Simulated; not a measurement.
Structure of liquid or glassy (it is in mid-quench) Hf17O36Al (periodic cell): The frame is taken from the quench, at a set temperature of 2392 K (mean kinetic temperature of the ramp that ends there 2569 K), run with the CHGNet potential and a short-range wall. O atoms were pushed apart under 1.9 Å during the dynamics, to hinder bonds among them. The volume is set by the preparation, not predicted. It is a model cell: composition and starting density were chosen by hand, and all elements were melted together. Formal charges leave 1 hole over. Levels lie close to the Fermi energy in this frame, and no moments were tried. The stretch lasted under a few ps.

```
CELL_PARAMETERS angstrom
      8.86003     0.00000     0.00000
      0.00000     8.86003     0.00000
      0.00000     0.00000     8.86003
ATOMIC_POSITIONS crystal
  Hf 0.73822 0.57412 0.79210
  Hf 0.20300 0.52116 0.16877
  Hf 0.56077 0.38159 0.10870
  Hf 0.96300 0.10834 0.62249
  Hf 0.63495 0.99508 0.76732
  Hf 0.59825 0.78416 0.45701
  Hf 0.40737 0.25947 0.56487
  Hf 0.81767 0.46707 0.36494
  Hf 0.38210 0.97751 0.22991
  Hf 0.37070 0.51210 0.77043
  Hf 0.23497 0.14318 0.86889
  Hf 0.66728 0.78114 0.07186
  Hf 0.92621 0.32995 0.98996
  Hf 0.07672 0.70899 0.89270
  Hf 0.22949 0.84252 0.57930
  Hf 0.72907 0.13719 0.35172
  Hf 0.98502 0.78966 0.33039
  O  0.56865 0.70181 0.90620
  O  0.73292 0.13127 0.63546
  O  0.06216 0.71114 0.12733
  O  0.41316 0.15116 0.73001
  O  0.49178 0.78212 0.23743
  O  0.40836 0.67526 0.56406
  O  0.83870 0.74591 0.92865
  O  0.29519 0.01119 0.04867
  O  0.63884 0.99689 0.97870
  O  0.63653 0.33911 0.42589
  O  0.91602 0.13736 0.85781
  O  0.92115 0.30372 0.49754
  O  0.85583 0.29016 0.20031
  O  0.70843 0.79866 0.68254
  O  0.23929 0.10611 0.51799
  O  0.54289 0.14632 0.21449
  O  0.17940 0.93248 0.79206
  O  0.83982 0.49168 0.62451
  O  0.27907 0.63018 0.96818
  O  0.55568 0.44650 0.74927
  O  0.10297 0.31283 0.09380
  O  0.79771 0.70898 0.40256
  O  0.44260 0.89684 0.68422
  O  0.10246 0.63194 0.69776
  O  0.68889 0.36943 0.94889
  O  0.21024 0.84831 0.35311
  O  0.36692 0.35032 0.93764
  O  0.56147 0.99196 0.43143
  O  0.83655 0.97146 0.25056
  O  0.69150 0.55438 0.16208
  O  0.05647 0.56347 0.34627
  O  0.95536 0.51554 0.88619
  O  0.98917 0.92887 0.49511
  O  0.39192 0.50173 0.21457
  O  0.25014 0.41661 0.58945
  O  0.09859 0.26661 0.75506
  Al 0.05829 0.43735 0.62671
```

Calculation: PBE, scalar-relativistic without spin-orbit coupling (plane waves to 420 eV, PAW). Sampling: the zone centre alone; Fermi-Dirac width 0.1 eV; no spin polarisation, though the count of electrons is odd. One k-point is coarse where levels lie close to the Fermi energy, as here: forces can move by some tenths of an eV/Å on a denser mesh.

Q: What static pressure (without the ions' kinetic part) does the frame have on this sampling and cutoff?

A: 11.68 GPa

Q: List the forces that the calculation returns.

A: 
```tsv
atom	Fx	Fy	Fz
Hf1	0.18	1.89	2.15
Hf2	-6.24	-0.09	-2.60
Hf3	-2.92	-2.24	2.20
Hf4	-0.13	2.64	2.08
Hf5	-2.39	-2.77	0.57
Hf6	-2.53	-1.36	3.06
Hf7	0.57	0.00	-7.43
Hf8	0.66	0.22	0.70
Hf9	0.28	-0.31	3.25
Hf10	-4.57	4.99	3.36
Hf11	1.24	-0.59	3.66
Hf12	1.01	1.29	-0.09
Hf13	-3.83	-4.35	-2.43
Hf14	-1.34	4.31	4.41
Hf15	2.86	0.83	1.12
Hf16	0.12	-0.69	-0.87
Hf17	1.25	1.23	-4.67
O18	-2.61	-1.82	-0.67
O19	1.91	1.04	-3.26
O20	-0.15	1.02	-0.90
O21	1.91	-1.85	5.02
O22	0.93	0.74	-0.01
O23	-0.14	-0.15	-0.50
O24	1.85	0.85	0.32
O25	-1.41	0.84	-1.91
O26	-0.23	-0.69	1.92
O27	-1.60	1.14	-0.17
O28	-0.44	-1.44	0.41
O29	3.09	-3.44	-0.71
O30	-2.83	0.60	2.65
O31	0.40	-0.49	-2.25
O32	0.60	0.22	-0.69
O33	-0.48	2.22	-0.81
O34	-2.30	-0.73	-0.88
O35	1.45	1.32	-2.24
O36	-1.01	-0.46	-1.45
O37	2.66	-1.87	-4.03
O38	5.11	0.69	1.58
O39	-1.80	-2.75	0.06
O40	-1.13	-0.06	-0.99
O41	2.14	0.14	-4.71
O42	2.98	-0.14	-2.47
O43	1.94	0.38	-0.25
O44	-0.12	-0.78	0.43
O45	-0.31	1.34	0.52
O46	0.04	-1.67	-0.32
O47	1.32	0.57	2.03
O48	-1.18	-1.73	2.23
O49	0.27	-0.26	-0.27
O50	0.54	0.74	3.93
O51	5.73	-1.34	2.53
O52	2.41	-0.25	-0.50
O53	-0.58	2.67	-1.95
Al54	-3.14	0.36	-0.17
```
(forces in eV/Å)
